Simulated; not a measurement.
Starting structure for a constructed model of the (111) surface of fcc Pt, (√3x√3)R30° surface alloy, Y on one Pt site of the top plane (bottom of the slab: a bare face, its two planes held).

```
CELL_PARAMETERS angstrom
      4.21082     2.43112     0.00000
     -4.21082     2.43112     0.00000
      0.00000     0.00000    28.00000
ATOMIC_POSITIONS crystal
  Pt 0.00000 0.66667 0.29342
  Pt 0.33333 0.33333 0.29342
  Pt 0.66667 0.00000 0.29342
  Pt 0.00000 0.33333 0.37528
  Pt 0.33333 0.00000 0.37528
  Pt 0.66667 0.66667 0.37528
  Pt 0.00000 0.00000 0.45714
  Pt 0.33333 0.66667 0.45714
  Pt 0.66667 0.33333 0.45714
  Pt 0.00000 0.66667 0.53900
  Pt 0.33333 0.33333 0.53900
  Pt 0.66667 0.00000 0.53900
  Pt 0.00000 0.33333 0.62086
  Pt 0.33333 0.00000 0.62086
  Pt 0.66667 0.66667 0.62086
  Y  0.00000 0.00000 0.70658
  Pt 0.33333 0.66667 0.70658
  Pt 0.66667 0.33333 0.70658
```

The numbers are results of PBE (plane waves to 420 eV, PAW), not measurements.

Set-up: 18 atoms, 11.6 Å thick at the start; mesh 9x9x1; 0.1 eV smearing; dipole correction on; 6 atoms held, the rest relaxed; start symmetry kept, larger cells not searched; no spin, no spin-orbit, no U. Held atoms (counted from 1): 1, 2, 3, 4, 5, 6.

### Question
Which atoms move most when this structure relaxes, how far, and what energy is gained?

### Answer
the energy falls by 0.45 eV. It is one candidate, not shown to be the stable structure of the face. Moves over a fifth of the largest (Å, atoms counted from 1):

```csv
atom,Δx,Δy,Δz
Y16,0.00,0.00,0.40
Pt17,0.00,0.00,-0.16
Pt18,0.00,0.00,-0.16
```

Path of the relaxation:

```csv
step,E − E_final (eV),largest force component (eV/Å)
1,0.451,1.273
2,0.109,0.747
3,0.002,0.060
4,0.000,0.029
5,0.000,0.004
```
